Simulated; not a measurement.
Consider a 16-atom supercell of HgTe in the zinc blende structure (space group F-43m, No. 216) at its relaxed geometry.

```
CELL_PARAMETERS angstrom
      0.00000     6.50978     6.50978
      6.50978     0.00000     6.50978
      6.50978     6.50978     0.00000
ATOMIC_POSITIONS crystal
  Te 0.37500 0.37500 0.37500
  Te 0.37500 0.37500 0.87500
  Te 0.37500 0.87500 0.37500
  Te 0.37500 0.87500 0.87500
  Te 0.87500 0.37500 0.37500
  Te 0.87500 0.37500 0.87500
  Te 0.87500 0.87500 0.37500
  Te 0.87500 0.87500 0.87500
  Hg 0.00000 0.00000 0.00000
  Hg 0.00000 0.00000 0.50000
  Hg 0.00000 0.50000 0.00000
  Hg 0.00000 0.50000 0.50000
  Hg 0.50000 0.00000 0.00000
  Hg 0.50000 0.00000 0.50000
  Hg 0.50000 0.50000 0.00000
  Hg 0.50000 0.50000 0.50000
```

Computed with PBEsol (PAW, without spin-orbit coupling).

Perturbation: a neutral Te interstitial (started at crystal coordinates 0.25 0.25 0.25, the tetrahedral site surrounded by four Te atoms at 2.82 Å), atoms relaxed at fixed cell, starting from a slightly rattled geometry.

### Question
What does the calculation give for the largest displacement of a host atom from its site in the perfect cell and final site of the added atom after the change?

### Answer
The largest displacement of a host atom from its site in the perfect cell is 1.30 Å; the final site of the added atom comes out as 2 Hg at 2.65–3.13 Å and 4 Te at 2.94–3.55 Å.

The cell is small, so the values are those of an ordered compound at a high defect concentration; dilute-limit values will differ. The final runs are not spin-polarised. The defect cell is not spin-polarised.
